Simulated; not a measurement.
Phonon-limited transport in ScCu$_{4}$In (F-43m)

Given:

```
CELL_PARAMETERS angstrom
      0.00000     3.48677     3.48677
      3.48677     0.00000     3.48677
      3.48677     3.48677     0.00000
ATOMIC_POSITIONS crystal
  Sc 0.00000 0.00000 0.00000
  In 0.75000 0.75000 0.75000
  Cu 0.37486 0.87542 0.37486
  Cu 0.37486 0.37486 0.37486
  Cu 0.87542 0.37486 0.37486
  Cu 0.37486 0.37486 0.87542
```

Calculation: PBEsol, DFPT electron-phonon coupling, linearised Boltzmann equation (plane waves, PAW, scalar-relativistic). Geometry: relaxed with this functional, without spin-orbit coupling.

* **resistivity at 300 K**: 25 μΩ·cm
* **Drude plasma energy**: 1.43 eV
* **Hall coefficient at 300 K**: -1860 ×10⁻¹¹ m³/C

A metal at this level (no band gap). Only scattering by harmonic phonons is included (no impurities, grain boundaries, electron-electron scattering or thermal expansion). Spin-orbit coupling is left out. Few carriers conduct, so the values hang on small band overlaps. The run warned that the eigensolver left some states short of its tolerance. Halving the electron mesh (20x20x20) moves the resistivity by up to 1 % at 300 K. Smearing 0.20 eV; phonons on a 4x4x4 q mesh, which this run doesn't test and which matters most at low temperature.

Computed structure with no diffraction record at hand here (it may be known, metastable or hypothetical): ScCu4In (F-43m).
